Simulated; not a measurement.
The parent structure is an 18-atom supercell of NbSi$_{2}$ (space group P6_222, No. 180) at its relaxed geometry.

```
CELL_PARAMETERS angstrom
      7.15125    -4.12877     0.00000
      2.38375     4.12877     0.00000
      0.00000     0.00000     6.57584
ATOMIC_POSITIONS crystal
  Nb 0.25000 0.25000 0.00000
  Nb 0.75000 0.75000 0.00000
  Nb 0.00000 0.50000 0.33333
  Nb 0.50000 0.00000 0.33333
  Nb 0.75000 0.25000 0.66667
  Nb 0.25000 0.75000 0.66667
  Si 0.92017 0.23949 0.00000
  Si 0.42017 0.73949 0.00000
  Si 0.34034 0.50000 0.33333
  Si 0.84034 0.00000 0.33333
  Si 0.92017 0.76051 0.66667
  Si 0.42017 0.26051 0.66667
  Si 0.07983 0.76051 0.00000
  Si 0.57983 0.26051 0.00000
  Si 0.65966 0.50000 0.33333
  Si 0.15966 0.00000 0.33333
  Si 0.07983 0.23949 0.66667
  Si 0.57983 0.73949 0.66667
```

Computed with an electronic-structure code, PBEsol, PAW, cutoff 420 eV, without spin-orbit coupling.

One neutral defect a cell, atoms relaxed at fixed cell.

One change was made to it. Results:

The pressure goes from zero to 0.3 GPa; the largest displacement of a host atom from its site in the perfect cell amounts to 0.37 Å.

### Question
Name the change that was made.
(A) Si on a Nb site (antisite)
(B) V on a Nb site
(C) Al on a Si site
(D) Nb on a Si site (antisite)
(E) Pb on a Si site

### Answer
A, Si on a Nb site (antisite). For comparison, the pressure in the other runs: Pb on a Si site gives 8.8 GPa; Nb on a Si site (antisite) gives 6.6 GPa; Al on a Si site gives 2.0 GPa; V on a Nb site gives -3.7 GPa.

Other magnetic orders, which the real material may have, were not ruled out. The cell is small, so the values are those of an ordered compound at a high defect concentration; dilute-limit values will differ. Pb on a Si site started from the unshaken host positions, which with Pb in this cell have no symmetry left (P1); the other defects started slightly shaken. Seeded moments were not kept for V on a Nb site. Spin-polarised in the final run: V on a Nb site; the other runs are not. An odd electron count without spin: Nb5Si13, Nb7Si11 and Nb6AlSi11.
